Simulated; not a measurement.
A geometry from early in the relaxation of the (21-32) surface of 2H silicon carbide (a metastable polymorph) in its 1x1 cell (cut with top plane C + Si, bottom plane C + Si), relaxed from an ideal cut (the real face may reconstruct), with unlike faces, outermost plane spacing 0.23 Å in the ideal cut.

Host crystal: 2H silicon carbide, with a band gap (PBE, scalar-relativistic without spin-orbit coupling).

```
CELL_PARAMETERS angstrom
      5.94192     0.00000     0.00000
      2.72360     7.52150     0.00000
      0.00000     0.00000    28.00000
ATOMIC_POSITIONS crystal
  C  0.98342 0.70144 0.28864
  Si 0.93567 0.13946 0.30576
  C  0.21896 0.96438 0.29877
  Si 0.12656 0.49697 0.31508
  C  0.68820 0.07790 0.32322
  Si 0.62992 0.55175 0.33416
  C  0.92944 0.36350 0.33099
  Si 0.84462 0.84185 0.33915
  C  0.39427 0.45464 0.35460
  Si 0.30497 0.92133 0.36267
  C  0.61593 0.75026 0.36814
  Si 0.53883 0.21164 0.37404
  C  0.07382 0.83025 0.38977
  Si 0.99987 0.29529 0.39854
  C  0.30647 0.12218 0.40041
  Si 0.22821 0.59644 0.40919
  C  0.76464 0.20794 0.42323
  Si 0.69216 0.67590 0.43197
  C  0.00008 0.49762 0.43366
  Si 0.92179 0.96828 0.44248
  C  0.46067 0.58298 0.45663
  Si 0.38265 0.05286 0.46520
  C  0.69012 0.87595 0.46792
  Si 0.61312 0.34498 0.47667
  C  0.15100 0.96052 0.49028
  Si 0.07557 0.42851 0.49878
  C  0.38222 0.25221 0.50175
  Si 0.30506 0.72230 0.50986
  C  0.84276 0.33768 0.52414
  Si 0.76784 0.80565 0.53234
  C  0.07490 0.62829 0.53488
  Si 0.99673 0.09871 0.54366
  C  0.53648 0.71274 0.55737
  Si 0.45917 0.18283 0.56656
  C  0.76557 0.00518 0.56812
  Si 0.68915 0.47463 0.57802
  C  0.22649 0.09155 0.59113
  Si 0.15385 0.55833 0.59958
  C  0.45911 0.38160 0.60318
  Si 0.38119 0.85346 0.61002
  C  0.92319 0.46707 0.62493
  Si 0.84302 0.94341 0.63379
  C  0.14776 0.76287 0.63432
  Si 0.06785 0.22822 0.64628
  C  0.61798 0.84416 0.65758
  Si 0.54180 0.30670 0.66986
  C  0.84097 0.13816 0.66666
  Si 0.76284 0.60648 0.67700
  C  0.31431 0.20788 0.68816
  Si 0.22355 0.69718 0.69952
  C  0.52311 0.52788 0.69579
  Si 0.40880 0.98066 0.70556
```

Model: 52-atom slab, C26Si26, 11.8 Å thick at the start, 5x4x1 mesh, Fermi-Dirac 0.025 eV, dipole correction, one frame; no symmetry held; no spin, no spin-orbit, no U.

Problem. Which nineteen atoms feel the largest forces with PBE, and what are they?

Solution. 

| atom | Fx (eV/Å) | Fy | Fz |
|---|---|---|---|
| Si4 | 0.29 | -0.62 | 0.39 |
| Si52 | -0.47 | -0.32 | -0.43 |
| Si6 | -0.17 | -0.50 | 0.44 |
| C1 | -0.14 | 0.52 | -0.06 |
| Si50 | 0.34 | 0.33 | 0.02 |
| C45 | 0.14 | 0.04 | 0.39 |
| C7 | 0.06 | 0.27 | -0.29 |
| C9 | 0.00 | 0.15 | -0.33 |
| C3 | -0.10 | -0.28 | 0.12 |
| Si2 | 0.05 | 0.24 | -0.04 |
| C51 | -0.18 | -0.17 | -0.05 |
| Si8 | -0.05 | 0.20 | -0.12 |
| Si48 | -0.05 | 0.10 | -0.21 |
| Si44 | 0.13 | 0.18 | -0.04 |
| C47 | 0.07 | 0.18 | 0.02 |
| C5 | -0.04 | -0.05 | 0.18 |
| C11 | -0.04 | -0.01 | -0.19 |
| Si14 | 0.05 | 0.00 | 0.18 |
| C39 | 0.00 | 0.09 | -0.16 |
